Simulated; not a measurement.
Seebeck coefficient (μV/K, mean over directions) of p-type PbSe (Fm-3m) against carrier density, PBEsol with spin-orbit coupling, rigid bands run with an electronic-structure code. Computed gap 0.31 eV; densities at which minority carriers matter at this gap, or further valleys turn the trend, are left out. Conductivity mass 0.29 mₑ (harmonic mean over directions), N_v = 4.2e19 cm⁻³ at 300 K.

```
hole density  300 K
------------  -----
1e18 cm⁻³         ?
3e18 cm⁻³       454
1e19 cm⁻³       353
3e19 cm⁻³         ?
1e20 cm⁻³         ?
3e20 cm⁻³       131
1e21 cm⁻³        60
```

Task: Some entries are withheld; supply them.

Result: 
- 1e18 cm⁻³, 300 K: 548
- 3e19 cm⁻³, 300 K: 264
- 1e20 cm⁻³, 300 K: 185

Rigid bands with a gap fixed in temperature, one relaxation time for all states, no polarons or phonon drag, and whether or not such doping can be reached. With spin-orbit coupling this level can invert the band order at L, and then gap and masses differ in kind from the real crystal's.
